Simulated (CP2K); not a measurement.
## Convergence study of the cutoff of the density grid for PbTiO3 (P4mm, 5 atoms in the cell)

```yaml
crystal:
  lattice:
    - [3.98985, 0.00000, 0.00000]
    - [0.00000, 3.98985, 0.00000]
    - [0.00000, 0.00000, 3.98985]
  atoms:
    - { symbol: Ti, position: [0.50000, 0.50000, 0.51253] }
    - { symbol: Pb, position: [0.00000, 0.00000, 0.00000] }
    - { symbol: O, position: [0.50000, 0.00000, 0.50000] }
    - { symbol: O, position: [0.00000, 0.50000, 0.50000] }
    - { symbol: O, position: [0.50000, 0.50000, 0.00000] }
```

Computed with PBE, GPW, DZVP-MOLOPT-SR-GTH basis, GTH-PBE potentials (GTH_POTENTIALS) (CP2K).

Base settings: CUTOFF = 600 Ry; REL_CUTOFF = 50 Ry; SMEAR/METHOD = FERMI_DIRAC; ELECTRONIC_TEMPERATURE = 232.09 K; KPOINTS/SCHEME = MONKHORST-PACK 2 2 2; GAMMA_CENTERED = T; XC_FUNCTIONAL = PBE; Ti/BASIS_SET = DZVP-MOLOPT-SR-GTH; Ti/POTENTIAL = GTH-PBE-q12; Pb/BASIS_SET = DZVP-MOLOPT-SR-GTH.

The mesh stays at the base's, so the ladder's end is converged at best in this setting alone.

Only quantities that move along the ladder and can be compared are tabulated; the gap is left out on so coarse a mesh.

The starting cell has typed, rounded lattice constants, without a prior relaxation at this level. Its lattice was rescaled by up to half a per cent. One atom was moved a little off its site on purpose. Values carry the incompleteness of an atom-centred basis. In the base run, forces exceed 1 eV/Å. The mesh is very coarse (it stands for a supercell whose shortest vector is 8 Å): a converged loop gives no converged values here.

Steps (CUTOFF): 210 Ry; 240 Ry; 270 Ry; 300 Ry; 330 Ry; 360 Ry; 420 Ry; 480 Ry; 540 Ry; 600 Ry; 660 Ry; 720 Ry; 810 Ry; 900 Ry; 1050 Ry; 1200 Ry; 1440 Ry.

Task: What is the coarsest CUTOFF that holds the forces within 0.005 eV/Å of the last step, with all finer ones?

Result: 720 Ry; the step before is off by 0.007 eV/Å.

Task: What is the coarsest CUTOFF that holds the free energy within 0.5 meV/atom of the last step, with all finer ones?

Result: 720 Ry; the step before is off by 0.72 meV/atom.

Task: What is the coarsest CUTOFF that holds the pressure within 0.1 GPa of the last step, with all finer ones?

Result: 240 Ry; the step before is off by 0.15 GPa.

```csv
CUTOFF,free energy less the last step's (meV/atom),pressure (GPa),largest difference of a force vector from the last step's (eV/Å)
210 Ry,-1.95,-0.20,0.042
240 Ry,-5.02,-0.05,0.010
270 Ry,-5.02,-0.05,0.010
300 Ry,0.87,-0.03,0.013
330 Ry,0.87,-0.02,0.013
360 Ry,0.87,-0.02,0.013
420 Ry,-2.55,0.02,0.013
480 Ry,-2.56,0.02,0.013
540 Ry,-1.23,-0.01,0.009
600 Ry,-1.23,-0.01,0.009
660 Ry,-0.72,-0.02,0.007
720 Ry,-0.17,-0.03,0.005
810 Ry,-0.17,-0.03,0.005
900 Ry,-0.17,-0.03,0.005
1050 Ry,-0.01,-0.04,0.003
1200 Ry,0.00,-0.04,0.001
1440 Ry,0.00,-0.04,0.000
```

Two neighbours can agree and both be off: 240 Ry and 270 Ry differ by 0.00 meV/atom in the free energy, yet lie about 5.0 meV/atom from the last step.
